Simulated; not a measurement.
Base system: Mn$_{5}$Ge$_{3}$ (space group P6_3/mcm, No. 193; a = 7.012 Å, c = 4.874 Å; ferromagnetic; a cell from a computed database, its experimental status unchecked). Axes: x lies along a and z along c of the hexagonal cell.

Method: PBEsol/PAW, scalar-relativistic without spin-orbit coupling.

For the base:

The shortest interatomic distance comes out as 241.5 pm.

Perturbation: tensor shear ε_yz = +3.10 % (engineering shear γ = 0.0620); the atoms relax in the strained cell.

**Question.** How does this affect the largest internal atomic displacement?

**Answer.** The largest internal atomic displacement amounts to 0.115 Å.

**Question.** How does this affect the shortest interatomic distance?

**Answer.** The shortest interatomic distance falls by 0.21 pm to 241.2 pm.

The magnetic state is the one reached from the starting moments; the real material's order can differ, and small cells can't hold many antiferromagnetic ones. No phonon test of stability was made.
